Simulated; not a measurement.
Surface: beta-cristobalite SiO2(111) with single silanols, 2x2 cell, lowest Si atoms H-capped and held; cell 10.3 x 10.3 Å at 60°; in-plane lattice constant set by hand; about 7 Å thick over the host's atoms, 24 atoms held. Method: PBE-D3(BJ) (plane waves to 420 eV, PAW). Sampling: 1x1x1 k points. The slab states were run without spin polarisation. A thicker slab, a larger cell or a denser mesh can move such energies by a tenth of an eV or more. All energies are electronic energies at 0 K, without vibrations. Each state was relaxed from one prepared geometry.

End state of this step: HCl replaces an OH group, which becomes water. Atoms near the product:

| atom | x (Å) | y (Å) | z (Å) |
|---|---|---|---|
| Si(0) | 10.280 | 0.085 | 7.640 |
| Si(4) | 12.550 | 4.482 | 7.667 |
| Si(12) | 7.422 | 4.546 | 7.596 |
| O(17) | 11.770 | 0.712 | 7.472 |
| O(18) | 9.189 | 1.162 | 7.103 |
| O(28) | 11.090 | 5.201 | 7.497 |
| O(48) | 9.990 | -0.066 | 9.257 |
| H(49) | 10.314 | -0.862 | 9.702 |
| O(50) | 10.749 | 2.633 | 10.246 |
| H(51) | 10.560 | 1.698 | 10.024 |
| O(52) | 12.818 | 4.081 | 9.211 |
| H(53) | 12.107 | 3.531 | 9.638 |
| Cl(a0) | 7.711 | 4.085 | 9.587 |
| H(a1) | 9.912 | 3.100 | 10.070 |

Question: What energy does it take to move H2O into the gas, one a cell, with the surface relaxed behind it, and what are its closest contacts before it leaves?

Answer: 0.67 eV. Its closest contacts to the rest of the cell: O(50)...H(53) 1.74 Å, H(51)...O(48) 2.01 Å, H(a1)...H(53) 2.28 Å.

The cristobalite slab is an idealised model of a hydroxylated silica surface, not a relaxed bulk phase.
